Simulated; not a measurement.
Consider a 24-atom cell of (Zr,Ce)O2 started in the monoclinic (baddeleyite) structure, site fractions Zr 0.500, Ce 0.500, short-range order 0.00 among the nearest mixed sites of the first mixed sublattice (0 is random, a negative value favours unlike neighbours), space group P1 at the end, its cell sheared by up to 6° against the end member's. Its start:

```yaml
crystal:
  lattice:
    - [10.70372, 0.00264, -1.57878]
    - [0.00076, 5.43379, -0.00394]
    - [-0.01442, -0.00407, 5.56907]
  atoms:
    - { symbol: Zr, position: [0.13689, 0.46065, 0.71630] }
    - { symbol: Ce, position: [0.63519, 0.46811, 0.70682] }
    - { symbol: Zr, position: [0.35094, 0.54018, 0.28721] }
    - { symbol: Ce, position: [0.87405, 0.53313, 0.29128] }
    - { symbol: Ce, position: [0.35620, 0.96430, 0.78445] }
    - { symbol: Zr, position: [0.86818, 0.96561, 0.79639] }
    - { symbol: Zr, position: [0.13799, 0.04333, 0.20737] }
    - { symbol: Ce, position: [0.63625, 0.02765, 0.21394] }
    - { symbol: O, position: [0.03417, 0.18578, 0.85759] }
    - { symbol: O, position: [0.53467, 0.15988, 0.84963] }
    - { symbol: O, position: [0.46135, 0.80180, 0.14411] }
    - { symbol: O, position: [0.97230, 0.84602, 0.14131] }
    - { symbol: O, position: [0.45533, 0.66488, 0.63070] }
    - { symbol: O, position: [0.97714, 0.68468, 0.65756] }
    - { symbol: O, position: [0.04194, 0.31769, 0.36660] }
    - { symbol: O, position: [0.52148, 0.32373, 0.34587] }
    - { symbol: O, position: [0.21945, 0.73687, 0.97841] }
    - { symbol: O, position: [0.73738, 0.75000, 0.97993] }
    - { symbol: O, position: [0.26598, 0.26227, 0.02673] }
    - { symbol: O, position: [0.77963, 0.24593, 0.01520] }
    - { symbol: O, position: [0.26792, 0.26065, 0.51832] }
    - { symbol: O, position: [0.77947, 0.23789, 0.52647] }
    - { symbol: O, position: [0.21934, 0.75965, 0.46133] }
    - { symbol: O, position: [0.73678, 0.75934, 0.49647] }
```

Calculation: PBE (plane waves to 420 eV, PAW). Scalar-relativistic, without spin–orbit coupling; the runs are not spin-polarised; PBE gaps are too small against experiment; cerium has no Hubbard term. Its k-point mesh 2×4×4, Fermi–Dirac width 0.01 eV.

Predict the alloy's volume, bond lengths and gap.


- volume per atom = 12.86 Å³
- Ce–O bonds (within 1.22 times the sum of covalent radii) = 2.371 Å on average, from 2.172 to 2.814 (32)
- O–Zr bonds (within 1.22 times the sum of covalent radii) = 2.210 Å on average, from 2.045 to 2.628 (28)
- check of the structure type = not passed: over a tenth of the atoms count other neighbours than the ideal type within 1.2 times their shortest bond (scaled by covalent radii), so no mixing enthalpy is given
- PBE gap over the mesh and listed points off it = 1.78 eV
